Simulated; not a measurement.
**S on the 1x1 (110) surface of zinc-blende InP (cut with top plane In + P), one in a 1x1 cell, started at the site 'top P'**

Host crystal: zinc-blende InP, with a band gap (PBE, scalar-relativistic without spin-orbit coupling).

Level of theory: PBE (plane waves to 420 eV, PAW).

Set-up: 11 atoms, 8.9 Å thick at the start under the adsorbate (thin: gaps and levels are the slab's own); mesh 6x4x1; 0.01 eV smearing; dipole correction on; 4 atoms held, the rest relaxed; held to the start's symmetry, so lower structures may exist; spin-polarised, no spin-orbit, no U, no dispersion correction. The starting moment vanished. At the end it is bonded to P. In PBE it is, or lies within 0.03 eV of, the lowest of the starts that converged.

| Quantity | Result |
|---|---|
| adsorption energy against ⅛ S8(g) | -0.15 eV |
| gap of the slab | none: the number of filled bands differs between k-points, so bands cross the Fermi level (they overlap by 0.40 eV on the k-mesh) |
| highest filled level on the k-mesh, below the top vacuum level (not the work function) | 5.15 eV |
| change of the step from the bottom to the top vacuum level, against the clean slab | 0.57 eV |
| energy released by relaxation | 1.12 eV |
| height of the binding atom over the mean of the host atoms within 0.3 Å of the top one | 1.136 Å |
| magnetic moment of the cell | 0.00 μB |
| nearest host atoms of the binding atom | P at 2.07 Å, In at 3.42 Å, In at 3.46 Å |
| largest move of a host atom | 0.77 Å |
| note | in the relaxation the adsorbate left its starting site by 1.8 Å |
| cost | very roughly 21 core-minutes |

A negative adsorption energy means that the adsorbate is more stable on the surface than in its reference.
